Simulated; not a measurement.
Li3Bi (Fm-3m, No. 225, 4 atoms in the cell; start mp-23222), treated with PBEsol (plane waves, PAW).

Settings: plane-wave cutoff 520 eV, 10×10×10 k mesh, Fermi–Dirac smearing 0.01 eV, scalar-relativistic PAW data made under PBE.

Cell (relaxed with PBEsol):

Space group Fm-3m (No. 225); a = b = c = 6.6527 Å, α = β = γ = 90.00°

| atom | site | symmetry | x | y | z |
|---|---|---|---|---|---|
| Li | 8c | -43m | 0.2500 | 0.2500 | 0.2500 |
| Li | 4b | m-3m | 0.5000 | 0.5000 | 0.5000 |
| Bi | 4a | m-3m | 0.0000 | 0.0000 | 0.0000 |
(The calculation used a cell of 4 atoms; values per cell refer to that cell.)

What does this level give for the band gap and smallest direct gap on the k points sampled?


band gap: 0.39 eV
smallest direct gap on the k points sampled: 1.09 eV

Spin–orbit coupling is not included; with these elements it can move the gap by several tenths of an eV or more.

The computed numbers hold no vibrational or temperature effects.

A start named mp-… is a Materials Project structure, which need not be a measured phase.
